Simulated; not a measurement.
A structure of CdI2 on CdI2 on CdI2 on CdI2 (CdI2 octahedral (1T); facing atoms over hollows or bridges) off equilibrium:

```
CELL_PARAMETERS angstrom
      4.24647     0.00000     0.00000
     -2.12323     3.67755     0.00000
      0.00000     0.00000    41.06000
ATOMIC_POSITIONS crystal
  I  0.66667 0.33333 0.21919
  Cd 0.00000 0.00000 0.26108
  I  0.33333 0.66667 0.30297
  I  0.66667 0.33333 0.37847
  Cd 0.33333 0.66667 0.42036
  I  0.00000 0.00000 0.46225
  I  0.66667 0.33333 0.53775
  Cd 0.00000 0.00000 0.57964
  I  0.33333 0.66667 0.62153
  I  0.66667 0.33333 0.69703
  Cd 0.33333 0.66667 0.73892
  I  0.00000 0.00000 0.78081
```

The numbers are results of PBE+D3(BJ) (plane waves to 420 eV, PAW), not measurements. No spin–orbit coupling. Its k-point mesh 9×9×1, Fermi–Dirac width 0.01 eV. A dipole correction is on.

What forces act on the atoms (eV/Å, in the order given)?


| atom | Fx | Fy | Fz |
|---|---|---|---|
| I1 | 0.000 | 0.000 | -0.070 |
| Cd2 | 0.000 | 0.000 | 0.014 |
| I3 | 0.000 | 0.000 | -0.082 |
| I4 | 0.000 | 0.000 | 0.085 |
| Cd5 | 0.000 | 0.000 | 0.010 |
| I6 | 0.000 | 0.000 | -0.092 |
| I7 | 0.000 | 0.000 | 0.083 |
| Cd8 | 0.000 | 0.000 | 0.009 |
| I9 | 0.000 | 0.000 | -0.095 |
| I10 | 0.000 | 0.000 | 0.073 |
| Cd11 | 0.000 | 0.000 | -0.004 |
| I12 | 0.000 | 0.000 | 0.069 |
